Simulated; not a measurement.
Surface: beta-cristobalite SiO2(111) with single silanols, 2x2 cell, lowest Si atoms H-capped and held; cell 10.3 x 10.3 Å at 60°; in-plane lattice constant set by hand; about 7 Å thick over the host's atoms, 24 atoms held. Method: PBE-D3(BJ) (plane waves to 420 eV, PAW). Sampling: 1x1x1 k points. The slab states were run without spin polarisation. No Hubbard U. Results hold for this slab, coverage and mesh. All energies are electronic energies at 0 K, without vibrations. Each state was relaxed from one prepared geometry.

End state of this step: DMZ, bound to one O-H group, takes the H of a neighbouring group, which it binds too. Atoms near the product:

```
atom     x (Å)   y (Å)   z (Å)
------  ------  ------  ------
Si(4)   -2.851  -4.421   7.631
Si(8)   -5.137   0.090   7.617
O(27)   -1.768  -3.293   7.170
O(28)   -4.324  -3.739   7.485
O(48)   -0.356  -0.239   9.192
H(49)   -2.053  -2.362  10.695
O(52)   -2.603  -4.896   9.179
H(53)   -2.677  -4.202   9.852
O(54)   -5.341  -0.204   9.223
H(55)   -6.243  -0.430   9.493
Zn(a0)  -1.574   0.640  10.176
C(a1)   -3.028  -2.262  11.191
H(a2)   -2.901  -1.664  12.101
H(a3)   -3.416  -3.246  11.484
H(a4)   -3.742  -1.769  10.522
C(a5)   -2.825   1.513  11.314
H(a6)   -3.810   1.495  10.827
H(a7)   -2.906   0.992  12.276
H(a8)   -2.512   2.548  11.502
```

Question: What energy does it take to move CH4 into the gas, one a cell, with the surface relaxed behind it, and what are its closest contacts before it leaves?

Answer: 0.21 eV. Its closest contacts to the rest of the cell: H(a3)...H(53) 2.03 Å, H(49)...H(53) 2.12 Å, C(a1)...H(53) 2.38 Å.

Here DMZ is dimethylzinc. The cristobalite slab is an idealised model of a hydroxylated silica surface, not a relaxed bulk phase.
